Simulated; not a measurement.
The parent structure is a 12-atom supercell of Mo in the bcc (W type) structure (space group Im-3m, No. 229; a = 3.1608 Å) at its relaxed geometry.

(Cell as relaxed with PBE.)

Levels (PAW, earlier PAW set): PBE (420 eV, scalar-relativistic without spin-orbit coupling); r2SCAN (500 eV, no spin-orbit coupling).

Each level relaxes its own structure.

One thing is altered: a neutral Ni on a Mo site, atoms relaxed at fixed cell, starting from a slightly rattled geometry.

| quantity | PBE | r2SCAN |
|---|---|---|
| pressure | -5.1 GPa | -5.8 GPa |
| largest displacement of a host atom from its site in the perfect cell | 0.06 Å | 0.06 Å |

PBE's pressure lies 0.7 GPa above r2SCAN's; the two agree on the largest displacement of a host atom from its site in the perfect cell. Neither level is exact; r2SCAN is the comparison here, not a measurement.

Other magnetic orders, which the real material may have, were not ruled out. In so small a cell the defect repeats every few ångströms: this is an ordered compound, not a dilute defect. Seeded moments were not kept for Ni on a Mo site. Spin-polarised in the final run: PBE Ni on a Mo site and r2SCAN Ni on a Mo site; the other runs are not.
